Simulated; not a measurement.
## TiO2, pressure series

Start from TiO2 in the rutile structure (space group P4_2/mnm, No. 136; a = 4.5912 Å, c = 2.9390 Å).

Cell and atoms are relaxed at each pressure.

Method: PBEsol (PAW; 420 eV plane waves; no SOC).

```tsv
change	band gap	shortest interatomic distance
base	1.87 eV	1.942 Å
pressure −2 GPa	1.87 eV	1.946 Å
pressure −1 GPa	1.87 eV	1.944 Å
pressure 0.9 GPa	1.87 eV	1.941 Å
pressure 2.1 GPa	1.87 eV	___
pressure 4.5 GPa	1.88 eV	1.934 Å
pressure 9 GPa	1.90 eV	1.927 Å
pressure 15 GPa	1.93 eV	1.917 Å
pressure 22.5 GPa	1.96 eV	1.899 Å
pressure 30 GPa	2.00 eV	1.881 Å
```

Problem. What belongs in the blanks?

Solution. 
- pressure 2.1 GPa, shortest interatomic distance: 1.938 Å

Load acts through the strain it causes; cell and atoms are relaxed under it. No phonon test of stability was made. No other phases were tried under pressure. All final runs are without spin polarisation.
